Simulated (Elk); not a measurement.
## A self-consistent single point of MoSi2 (P1, 3 atoms in the cell) with Elk

Method: PBE, all-electron FP-LAPW, Elk's shipped species files, default APW+lo basis run with Elk.

The input file:

```
tasks
  0

xctype
  20

rmtscf
  0.92

swidth
  0.00367493

maxscl
  100

avec
   -3.0330104300    3.0330104300    7.4171750392
    3.0330104300   -3.0330104300    7.4171750392
    3.0330104300    3.0330104300   -7.4171750392

atoms
  2
  'Si.in'
  2
  0.6549790000  0.6721850000  0.0056340000    0.0 0.0 0.0
  0.3435790000  0.3484550000  0.0283120000    0.0 0.0 0.0
  'Mo.in'
  1
  0.0014420000  -0.0206400000  -0.0339460000    0.0 0.0 0.0

ngridk
  5 5 7
```

Log, with long lists cut:

```
│ Elk code version 10.2.4 │

All units are atomic (Hartree, Bohr, etc.)

│ Ground-state run starting from atomic densities │

Lattice vectors :
  -3.033010430       3.033010430       7.417175039
   3.033010430      -3.033010430       7.417175039
   3.033010430       3.033010430      -7.417175039

Unit cell volume      :    272.9268904
Brillouin zone volume :   0.9088522319

Muffin-tin inner radius fraction :   0.1000000000E-01

Nuclei treated as point charges

Species :    1 (Si)
 parameters loaded from : Si.in
 name : silicon
 nuclear charge    :   -14.00000000
 electronic charge :    14.00000000
 atomic mass :    51196.73454
 muffin-tin radius :    2.024000000
 number of radial points in muffin-tin :    397
 atomic positions (lattice), magnetic fields (Cartesian) :
   1 :   0.65353700  0.69282500  0.03958000    0.00000000  0.00000000  0.00000000
   2 :   0.34213700  0.36909500  0.06225800    0.00000000  0.00000000  0.00000000

Species :    2 (Mo)
 parameters loaded from : Mo.in
 name : molybdenum
 nuclear charge    :   -42.00000000
 electronic charge :    42.00000000
 atomic mass :    174887.9212
 muffin-tin radius :    2.392000000
 number of radial points in muffin-tin :    597
 atomic positions (lattice), magnetic fields (Cartesian) :
   1 :   0.00000000  0.00000000  0.00000000    0.00000000  0.00000000  0.00000000

Total number of atoms per unit cell :    3

Spin treatment :
 spin-unpolarised

Number of Bravais lattice symmetries :   16
Number of crystal symmetries         :    1
Crystal has no inversion symmetry
Complex Hermitian eigensolver will be used

k-point grid :      5     5     7
k-point offset :    0.000000000       0.000000000       0.000000000
k-point set is reduced with full crystal symmetry group
Total number of k-points :      175

Muffin-tin radius times maximum |G+k| :    7.000000000
 using average radius
Maximum |G+k| for APW functions       :    3.260869565
Maximum (1/2)|G+k|²                   :    5.316635161
Maximum |G| for potential and density :    12.00000000
 potential will be trimmed for |G| > 2 gkmax
Constant for pseudocharge density :    7
Radial integration step length :    4

G-vector grid sizes :     35    35    35
Number of G-vectors :     8033

Maximum angular momentum used for
 APW functions                      :    8
 outer part of muffin-tin           :    6
 inner part of muffin-tin           :    1

Total nuclear charge    :   -70.00000000
Total core charge       :    48.00000000
Total valence charge    :    22.00000000
Total excess charge     :    0.000000000
Total electronic charge :    70.00000000

Effective Wigner radius, rₛ :   0.9763822881

Number of empty states         :   12
Total number of valence states :   23
Total number of core states    :   48

Total number of local-orbitals :   26

Exchange-correlation functional :     20     0     0
 Perdew-Burke-Ernzerhof, Phys. Rev. Lett. 77, 3865 (1996)
 gradient requirement :    1
 generalised gradient approximation (GGA)

Smearing type :    3
 Fermi-Dirac
Smearing width :   0.3674930000E-02
Effective electronic temperature (K) :    1160.451112

Mixing type :    3
 Broyden mixing, J. Phys. A: Math. Gen. 17, L317 (1984)

Kohn-Sham potential initialised from atomic data

│ Self-consistent loop started │
│ Loop number : 1 │
 total energy                :     -4624.16220623
│ Loop number : 2 │
 total energy                :     -4624.54914396
RMS change in Kohn-Sham potential (target) :   0.5441097643     (  0.1000000000E-05)
Absolute change in total energy (target)   :   0.3869377348     (  0.1000000000E-03)
│ Loop number : 3 │
 total energy                :     -4624.33396045
RMS change in Kohn-Sham potential (target) :   0.5341436200     (  0.1000000000E-05)
Absolute change in total energy (target)   :   0.1184490766     (  0.1000000000E-03)
│ Loop number : 4 │
 total energy                :     -4628.13552120
RMS change in Kohn-Sham potential (target) :   0.2474093213     (  0.1000000000E-05)
Absolute change in total energy (target)   :    3.771948479     (  0.1000000000E-03)
│ Loop number : 5 │
 total energy                :     -4629.49194016
RMS change in Kohn-Sham potential (target) :   0.8247030781E-01 (  0.1000000000E-05)
Absolute change in total energy (target)   :    2.299406084     (  0.1000000000E-03)
│ Loop number : 6 │
 total energy                :     -4629.75477395
RMS change in Kohn-Sham potential (target) :   0.2185608213E-01 (  0.1000000000E-05)
Absolute change in total energy (target)   :   0.8376853103     (  0.1000000000E-03)
│ Loop number : 7 │
 total energy                :     -4629.87542855
RMS change in Kohn-Sham potential (target) :   0.1394958476E-02 (  0.1000000000E-05)
Absolute change in total energy (target)   :   0.3300759224     (  0.1000000000E-03)
│ Loop number : 8 │
 total energy                :     -4629.83682015
RMS change in Kohn-Sham potential (target) :   0.1039182600E-02 (  0.1000000000E-05)
Absolute change in total energy (target)   :   0.4391058254E-01 (  0.1000000000E-03)
│ Loop number : 9 │
 total energy                :     -4629.88061916
RMS change in Kohn-Sham potential (target) :   0.5748178052E-03 (  0.1000000000E-05)
Absolute change in total energy (target)   :   0.5477665288E-01 (  0.1000000000E-03)
│ Loop number : 10 │
 total energy                :     -4629.85358883
RMS change in Kohn-Sham potential (target) :   0.6042341483E-04 (  0.1000000000E-05)
Absolute change in total energy (target)   :   0.1333616523E-01 (  0.1000000000E-03)
│ Loop number : 11 │
 total energy                :     -4629.85788889
RMS change in Kohn-Sham potential (target) :   0.4124205146E-04 (  0.1000000000E-05)
Absolute change in total energy (target)   :   0.9660144970E-03 (  0.1000000000E-03)
│ Loop number : 12 │
 total energy                :     -4629.85722350
RMS change in Kohn-Sham potential (target) :   0.1228043318E-04 (  0.1000000000E-05)
Absolute change in total energy (target)   :   0.4238863849E-03 (  0.1000000000E-03)
│ Loop number : 13 │
 total energy                :     -4629.85686083
RMS change in Kohn-Sham potential (target) :   0.2860222663E-05 (  0.1000000000E-05)
Absolute change in total energy (target)   :   0.4686400853E-03 (  0.1000000000E-03)
│ Loop number : 14 │
 total energy                :     -4629.85675890
RMS change in Kohn-Sham potential (target) :   0.3493086638E-06 (  0.1000000000E-05)
Absolute change in total energy (target)   :   0.2190895402E-03 (  0.1000000000E-03)
│ Loop number : 15 │
 total energy                :     -4629.85674984
RMS change in Kohn-Sham potential (target) :   0.1628632624E-06 (  0.1000000000E-05)
Absolute change in total energy (target)   :   0.6383087020E-04 (  0.1000000000E-03)
Convergence targets achieved

│ Loop number : 16 │

Energies :
 Fermi                       :     0.455808679168
 sum of eigenvalues          :     -2714.34165395
 electron kinetic            :      4779.96250592
 core electron kinetic       :      4672.80039410
 Coulomb                     :     -9243.83647242
 Coulomb potential           :     -7278.57785998
 nuclear-nuclear             :     -503.412268112
 electron-nuclear            :     -10202.2705486
 Hartree                     :      1461.84634432
 Madelung                    :     -5604.54754243
 xc potential                :     -215.726299891
 exchange                    :     -162.655724998
 correlation                 :     -3.32673179100
 electron entropic           :    -0.325632868850E-03
 total energy                :     -4629.85674892

Density of states at Fermi energy :    7.119731360
 (states/Hartree/unit cell)

Estimated indirect band gap :   0.1549858126E-02
 from k-point     50 to k-point    113
Estimated direct band gap   :   0.3734605692E-01
 at k-point     69

Charges :
 core                        :    48.00000000
 valence                     :    22.00000000
 interstitial                :    6.242690552
 muffin-tins (core leakage)
  species :    1 (Si)
   atom    1                 :    11.84796959     (  0.3272399546E-02)
   atom    2                 :    11.81665905     (  0.3251694662E-02)
  species :    2 (Mo)
   atom    1                 :    40.09268080     (  0.1643371341E-05)
 total in muffin-tins        :    63.75730945
 total calculated charge     :    69.99451690
 total charge                :    70.00000000
 error                       :   0.5483096584E-02

│ Self-consistent loop stopped │
```

The run converged in 16 iterations. The count includes the last loop, which Elk runs after its targets are met.

The starting cell has typed, rounded lattice constants, without a prior relaxation at this level. Its atoms were displaced at random from the sites of space group no. 139. Spin polarisation is off. Values depend on the basis (sphere radii, cutoffs, local orbitals), which need not be converged. The log's line on a gap gives a spacing of levels on this mesh, which the program prints for metals too.

Cost on one core of a shared machine: roughly 40 s.
